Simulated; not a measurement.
Where the default PAW files enter, the runs use the earlier of the program's two default sets.

Input:

```
CELL_PARAMETERS angstrom
      5.34932     0.00000     0.00000
      2.67466     4.80751     0.00000
      2.67466     0.00000     2.67466
ATOMIC_POSITIONS crystal
  Ti 0.00000 0.00000 0.00000
  Ti 0.75000 0.50000 0.50000
  O  0.95715 0.08570 0.50000
  O  0.20715 0.58570 0.00000
  O  0.79285 0.41430 0.00000
  O  0.54285 0.91430 0.50000
```

Space group of this cell: I4_1/amd, anatase. The cell is taken as given; by r2SCAN its mean pressure is -1.1 GPa.

These are r2SCAN (plane waves, PAW) values and carry that method's errors.

The current runs along the normal of the first two printed vectors; no spin-orbit coupling. Scaled by the factor s: all lengths (ions clamped). The meshes follow the cell: 12×12×12 and 8×6 across at s = 0.98, 12×12×12 and 6×6 across at s = 1.00, 12×12×12 and 6×6 across at s = 1.02.

| s | mean pressure (GPa) | band gap (eV) |
|---|---|---|
| 0.98 | 14.2 | ? |
| 1.00 | -1.1 | 2.53 |
| 1.02 | -12.8 | 2.36 |

Q: Take the slope of the band gap against ln s from the two given rows, extrapolate to s = 0.98, and say what the run there gives.

A: Slope = (2.36 − 2.53) / ln 1.02 = -8.58 eV. The line gives 2.53 + (-8.58) × ln 0.98 = 2.70 eV. The run gives 2.69 eV, which agrees with the line within the rounding of the gaps.
